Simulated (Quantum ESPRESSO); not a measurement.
Quantum ESPRESSO run on Fe (Im-3m, 1 atom in the cell): self-consistent single point

Method: PBE, PseudoDojo standard norm-conserving (PBE) pseudopotentials (plane waves; Quantum ESPRESSO).

The input file:

```fortran
&control
 calculation = 'scf'
 prefix = 'pwscf'
 outdir = './tmp/'
 pseudo_dir = './'
 tprnfor = .true.
 tstress = .true.
/
&system
 ibrav = 3
 celldm(1) = 5.40724344
 nat = 1
 ntyp = 1
 ecutwfc = 90
 occupations = 'smearing'
 smearing = 'gauss'
 degauss = 0.0073499
 nspin = 2
 starting_magnetization(1) = 0.156
/
&electrons
 conv_thr = 1e-10
 mixing_beta = 0.2
/
ATOMIC_SPECIES
Fe    55.8450  Fe.upf
ATOMIC_POSITIONS crystal
Fe    0.00000000    0.00000000    0.00000000
K_POINTS automatic
10 10 10  0 0 0
```

Output, abridged:

```
     G-vector sticks info
     --------------------
     sticks:   dense  smooth     PW     G-vecs:    dense   smooth      PW
     Sum         599     599    181                 9189     9189    1553

     bravais-lattice index     =            3
     lattice parameter (alat)  =       5.4072  a.u.
     unit-cell volume          =      79.0493 (a.u.)^3
     number of atoms/cell      =            1
     number of atomic types    =            1
     number of electrons       =        16.00
     number of Kohn-Sham states=           12
     kinetic-energy cutoff     =      90.0000  Ry
     charge density cutoff     =     360.0000  Ry
     scf convergence threshold =      1.0E-10
     mixing beta               =       0.2000
     number of iterations used =            8  plain     mixing
     Exchange-correlation= PBE
                           (   1   4   3   4   0   0   0)

     crystal axes: (cart. coord. in units of alat)
               a(1) = (   0.500000   0.500000   0.500000 )
               a(2) = (  -0.500000   0.500000   0.500000 )
               a(3) = (  -0.500000  -0.500000   0.500000 )

     reciprocal axes: (cart. coord. in units 2 pi/alat)
               b(1) = (  1.000000  0.000000  1.000000 )
               b(2) = ( -1.000000  1.000000  0.000000 )
               b(3) = (  0.000000 -1.000000  1.000000 )

     ./Fe.upf
     Pseudo is Norm-conserving + core correction, Zval = 16.0
     Using radial grid of 1426 points,  6 beta functions with:

     atomic species   valence    mass     pseudopotential
     Fe               16.00    55.84500     Fe( 1.00)

     Starting magnetic structure
     atomic species   magnetization
     Fe              0.156

     48 Sym. Ops., with inversion, found

   Cartesian axes

     site n.     atom                  positions (alat units)
         1        Fe     tau(   1) = (   0.0000000   0.0000000   0.0000000  )

     number of k points=    47  Gaussian smearing, width (Ry)=  0.0073
                       cart. coord. in units 2pi/alat
        k(    1) = (   0.0000000   0.0000000   0.0000000), wk =   0.0010000
        k(    2) = (   0.0000000  -0.1000000   0.1000000), wk =   0.0120000
        k(    3) = (   0.0000000  -0.2000000   0.2000000), wk =   0.0120000
   [... 44 lines left out ...]

     Dense  grid:     9189 G-vectors     FFT dimensions: (  30,  30,  30)

     Initial potential from superposition of free atoms

     starting charge      15.9996, renormalised to      16.0000

     Self-consistent Calculation

     iteration #  1     ecut=    90.00 Ry     beta= 0.20
     Davidson diagonalization with overlap
     ethr =  1.00E-02,  avg # of iterations =  3.1

     Threshold (ethr) on eigenvalues was too large:
     Diagonalizing with lowered threshold

     Davidson diagonalization with overlap
     ethr =  1.80E-04,  avg # of iterations =  1.6

     total energy              =    -250.66577761 Ry
     estimated scf accuracy    <       0.03014253 Ry

     total magnetization       =     2.18 Bohr mag/cell
     absolute magnetization    =     2.21 Bohr mag/cell

     iteration #  2     ecut=    90.00 Ry     beta= 0.20
     Davidson diagonalization with overlap
     ethr =  1.88E-04,  avg # of iterations =  1.1

     total energy              =    -250.67179644 Ry
     estimated scf accuracy    <       0.01181272 Ry

     total magnetization       =     2.22 Bohr mag/cell
     absolute magnetization    =     2.26 Bohr mag/cell

     iteration #  3     ecut=    90.00 Ry     beta= 0.20
     Davidson diagonalization with overlap
     ethr =  7.38E-05,  avg # of iterations =  1.2

     total energy              =    -250.67734342 Ry
     estimated scf accuracy    <       0.00514090 Ry

     total magnetization       =     2.23 Bohr mag/cell
     absolute magnetization    =     2.30 Bohr mag/cell

   [... 8 blocks of this kind left out ...]

     iteration # 12     ecut=    90.00 Ry     beta= 0.20
     Davidson diagonalization with overlap
     ethr =  4.09E-10,  avg # of iterations =  1.6

     total energy              =    -250.67918021 Ry
     estimated scf accuracy    <       0.00000004 Ry

     total magnetization       =     2.21 Bohr mag/cell
     absolute magnetization    =     2.39 Bohr mag/cell

     iteration # 13     ecut=    90.00 Ry     beta= 0.20
     Davidson diagonalization with overlap
     ethr =  2.44E-10,  avg # of iterations =  1.9

     Magnetic moment per site  (integrated on atomic sphere of radius R)
     atom   1 (R=0.357)  charge= 14.4142  magn=  2.2957

     End of self-consistent calculation

 ------ SPIN UP ------------

          k = 0.0000 0.0000 0.0000 (  1157 PWs)   bands (ev):

   -70.1368 -36.0369 -36.0369 -36.0369   9.6017  15.5522  15.5522  15.5522
    16.6859  16.6859  42.0649  42.0649

          k = 0.0000-0.1000 0.1000 (  1139 PWs)   bands (ev):

   -70.1302 -36.0730 -36.0490 -36.0369  10.0027  15.4470  15.5388  15.7628
    16.5915  16.6946  39.8533  41.4727

   [... 45 blocks of this kind left out ...]

 ------ SPIN DOWN ----------

          k = 0.0000 0.0000 0.0000 (  1157 PWs)   bands (ev):

   -67.5958 -33.3628 -33.3628 -33.3628   9.6222  17.6712  17.6712  17.6712
    19.7132  19.7132  41.7345  41.7345

          k = 0.0000-0.1000 0.1000 (  1139 PWs)   bands (ev):

   -67.5886 -33.4030 -33.3761 -33.3628  10.0266  17.5400  17.6392  17.9040
    19.5777  19.7232  39.8654  41.2653

   [... 45 blocks of this kind left out ...]

     the Fermi energy is    17.8050 ev

!    total energy              =    -250.67918022 Ry
     estimated scf accuracy    <          5.1E-11 Ry
     smearing contrib. (-TS)   =      -0.00042095 Ry
     internal energy E=F+TS    =    -250.67875927 Ry

     The total energy is F=E-TS. E is the sum of the following terms:
     one-electron contribution =    -105.05397231 Ry
     hartree contribution      =      62.21987597 Ry
     xc contribution           =     -35.54915350 Ry
     ewald contribution        =    -172.29550942 Ry

     total magnetization       =     2.21 Bohr mag/cell
     absolute magnetization    =     2.39 Bohr mag/cell

     convergence has been achieved in  13 iterations

     Forces acting on atoms (cartesian axes, Ry/au):

     atom    1 type  1   force =     0.00000000    0.00000000    0.00000000

     Total force =     0.000000     Total SCF correction =     0.000000

          total   stress  (Ry/bohr**3)                   (kbar)     P=      -56.82
  -0.00038623  -0.00000000   0.00000000          -56.82       -0.00        0.00
  -0.00000000  -0.00038623  -0.00000000           -0.00      -56.82       -0.00
   0.00000000  -0.00000000  -0.00038623            0.00       -0.00      -56.82

   JOB DONE.
```

The run converged in 13 iterations.

The starting cell has typed, rounded lattice constants, without a prior relaxation at this level. Its lattice was rescaled by up to half a per cent. With one magnetic atom in the cell only a parallel order is possible. With a pressure of about -6 GPa the cell is away from its equilibrium volume at this level.
